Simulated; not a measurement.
A calculation on antifluorite Rb₂S returned lattice constant a 7.832 Å, cohesive energy 2.55 eV/atom.

Problem. Which level of theory produced these numbers?
A. PBE
B. LDA
C. PBE-D3(BJ)
D. PBEsol

Solution. A, PBE

The others give: PBE-D3(BJ) 7.707 Å, 2.75 eV/atom; LDA 7.525 Å, 3.00 eV/atom; PBEsol 7.674 Å, 2.71 eV/atom.

Unless a cell is named, each level is at its own relaxed cell (LDA 35.52, PBE 40.04, PBE-D3(BJ) 38.14, PBEsol 37.66 Å³/atom).

The program's density-functional and Hartree–Fock values are scalar-relativistic unless marked +SOC, with PAW data made under PBE.
